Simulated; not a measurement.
## A computed series for CsPbBr3: response to strain

The reference is CsPbBr₃ in the cubic perovskite structure (space group Pm-3m, No. 221).

```
CELL_PARAMETERS angstrom
      5.87207     0.00000     0.00000
      0.00000     5.87207     0.00000
      0.00000     0.00000     5.87207
ATOMIC_POSITIONS crystal
  Cs 0.00000 0.00000 0.00000
  Pb 0.50000 0.50000 0.50000
  Br 0.50000 0.00000 0.50000
  Br 0.00000 0.50000 0.50000
  Br 0.50000 0.50000 0.00000
```

Cartesian axes are those of the cell as printed.

Strains are applied to the cell and any free atomic positions relax; under biaxial strain the out-of-plane vector relaxes too.

All numbers come from plane-wave PAW DFT at the PBEsol level (unnamed code 420 eV), without spin-orbit coupling.

```json
[
 {"biaxial strain, plane normal [111], relaxed out of plane (%)": "-2.5", "out-of-plane strain (%)": "3.61"},
 {"biaxial strain, plane normal [111], relaxed out of plane (%)": "-2", "out-of-plane strain (%)": "2.87"},
 {"biaxial strain, plane normal [111], relaxed out of plane (%)": "-1.5", "out-of-plane strain (%)": "2.12"},
 {"biaxial strain, plane normal [111], relaxed out of plane (%)": "-1", "out-of-plane strain (%)": "1.41"},
 {"biaxial strain, plane normal [111], relaxed out of plane (%)": "-0.5", "out-of-plane strain (%)": "?"},
 {"biaxial strain, plane normal [111], relaxed out of plane (%)": "0", "out-of-plane strain (%)": "0.00"}
]
```

### Question
Fit ε⊥ = −νε + γε² (strains in %) to the rows shown and predict the withheld row.

### Answer
Least squares on the printed values gives ν = 1.38 (the biaxial Poisson response) and γ = 0.026 (largest residual 0.01 %); this predicts 0.70 %, and the run gives 0.70 %, in agreement.

Stability against distortions was not tested. Many cubic perovskites are stable only at high temperature; tilts and polar distortions were not tested. This is not the structure that CsPbBr3 has at room temperature and ambient pressure.
